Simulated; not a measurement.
**ZrN, response to strain**

Base system: ZrN in the rock salt structure (space group Fm-3m, No. 225; relaxed with 0.1 eV smearing).

```yaml
crystal:
  lattice:
    - [0.00000, 2.29754, 2.29754]
    - [2.29754, 0.00000, 2.29754]
    - [2.29754, 2.29754, 0.00000]
  atoms:
    - { symbol: N, position: [0.00000, 0.00000, 0.00000] }
    - { symbol: Zr, position: [0.50000, 0.50000, 0.50000] }
```

Cartesian axes are those of the cell as printed.

Strains are applied to the cell and any free atomic positions relax; under stress the whole cell relaxes.

All numbers come from Kohn–Sham DFT with the PBE functional, run with PAW and 420 eV plane waves, no spin-orbit coupling.

Candidates:
(a) uniaxial strain ε_xx = −2.70 %
(b) uniaxial strain ε_yy = −0.16 %
(c) uniaxial stress, 3 GPa compression along z
(d) isotropic strain +3.86 %
(e) strain tensor (xx, yy, zz, yz, xz, xy) = (+0.55, −1.08, +0.08, −1.56, −0.49, +1.13) %

Notes on the quantities. energy relative to the base: free energy F.

Q: Order them by energy relative to the base, highest first.

A: (d) isotropic strain +3.86 % (+111 meV/atom), (a) uniaxial strain ε_xx = −2.70 % (+16 meV/atom), (e) strain tensor (xx, yy, zz, yz, xz, xy) = (+0.55, −1.08, +0.08, −1.56, −0.49, +1.13) % (+9.9 meV/atom), (c) uniaxial stress, 3 GPa compression along z (+0.7 meV/atom), (b) uniaxial strain ε_yy = −0.16 % (+0.1 meV/atom)

Beyond what the load breaks, stability against distortions was not tested. The final runs are not spin-polarised. An odd electron count without spin: ZrN.
